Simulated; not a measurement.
For cubic perovskite CsPbCl3 (cubic high-temperature phase), PBE+SOC (PAW) gives:

| Quantity | Value |
|---|---|
| lattice constant a | 5.728 Å |
| bulk modulus B0 | 21.7 GPa |
| band gap at the measured cell | 0.70 eV |

Task: What does HSE06 (plane waves, PAW) give for the same quantities?

Result: 
- lattice constant a: 5.706 Å (shrinks by 0.4 %)
- bulk modulus: 23.2 GPa (goes up by 6.9 %)
- band gap at the measured cell: 2.60 eV (increases by 1.90 eV)

Changes are worked out from the printed values.

Unless a cell is named, each level is at its own relaxed cell (PBE+SOC 37.59, HSE06 37.16 Å³/atom).

Levels without +SOC leave out spin–orbit coupling, which shifts energies and cells of such heavy elements.

Spin–orbit coupling is included only where a level's name says +SOC; with heavier elements it mostly lowers gaps and can invert bands. Density-functional gaps are differences of (generalised) Kohn–Sham levels.

Caveats: the relaxation could not lower the start's symmetry, so the cell can be a saddle point above a distorted one (PBE+SOC, HSE06). The program's density-functional and Hartree–Fock values are scalar-relativistic unless marked +SOC, with PAW data made under PBE.
